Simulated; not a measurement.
The starting structures come from a database of crystals and need not be the phases stable at ambient conditions.

By PBEsol, the system below comes out a metal.

A figure of merit of an interconnect metal is its ballistic conductance per area.

```
Cu3Sn
1.0
    5.61693     0.00000     0.00000
   -2.80846     4.86440     0.00000
    0.00000     0.00000     4.35814
Cu Sn
6 2
Cartesian
  0.00000   1.51546   3.26861
  2.80846   3.34895   1.08954
  4.30450   0.75773   1.08954
 -1.49604   4.10667   3.26861
  1.49604   4.10667   3.26861
  1.31242   0.75773   1.08954
  0.00000   3.24293   1.08954
  2.80846   1.62147   3.26861
```

Space group of this cell: P6_3/mmc. The cell is strained (all lengths scaled by 1.02); by PBEsol its mean pressure is -8.1 GPa.

The current flows along the normal of the first two printed cell vectors, the (001) plane of the conventional cell. No spin-orbit coupling; the value is a mean over 0.1 eV about the Fermi level.

**Question.** Estimate the ballistic conductance per area that the program with PBEsol returns for this system.

**Answer.** 0.70 × 10¹⁵ S/m² for both spins.
